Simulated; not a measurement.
Effective masses and thermopower of CdTe (R3m)

Given:

```
CELL_PARAMETERS angstrom
     -0.02758     3.22649     3.22649
      3.22649    -0.02758     3.22649
      3.22649     3.22649    -0.02758
ATOMIC_POSITIONS crystal
  Cd 0.99912 0.99912 0.99912
  Te 0.25088 0.25088 0.25088
```

Level of theory: PBE with spin-orbit coupling, rigid bands (plane waves, PAW). Condition of this run: uniaxial stress along [111] of 0.5 GPa (compression positive) (the target of the relaxation). Cell: cell and atoms relaxed with PBEsol, then loaded as said.

| Property | Result |
|---|---|
| band gap | 0.48 eV |
| electron conductivity mass (300 K, dilute) | 0.065 mₑ |
| hole conductivity mass (300 K, dilute) | 0.48 mₑ |
| effective density of states N_c (300 K) | 3.7e17 cm⁻³ |
| effective density of states N_v (300 K) | 8.8e18 cm⁻³ |
| density-of-states mass, electrons | 0.060 mₑ |
| density-of-states mass, holes | 0.50 mₑ |
| Seebeck coefficient, n-type 1e19 cm⁻³, 300 K | -48 μV/K |
| Seebeck coefficient, p-type 1e19 cm⁻³, 300 K | 255 μV/K |
| best p-type power factor at 300 K for τ = 10 fs (best axis; densities from 1e16 to 1e21 cm⁻³ tried, whether or not they can be reached) | 5.2 μW/(cm·K²) at 1e20 cm⁻³ |

Rigid bands; masses and Seebeck coefficients take one relaxation time τ for all states and one kind of carrier; polarons and phonon drag are left out. Geometry: cell and atoms relaxed with PBEsol.
